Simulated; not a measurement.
**CaO: thickness series**

Start from CaO in the rock salt structure (space group Fm-3m, No. 225; a = 4.831 Å). Axes: x, y, z lie along the cube axes.

Free-standing slabs (2 atom(s) a layer) normal to the z axis with 15 Å of vacuum; in-plane cell held at bulk.

Computed with PBE, without spin-orbit coupling.

For the base:

The band gap is 3.66 eV.

Question: The aim is a band gap between 2.82 eV and 3.05 eV. Which of these changes reaches it?
(A) 2 layers
(B) 5 layers
(C) 1 layer

Answer: B, 5 layers. It gives 2.94 eV; 1 layer gives 2.15 eV; 2 layers gives 2.60 eV. Changes not listed may reach it too

No phonon test of stability was made.
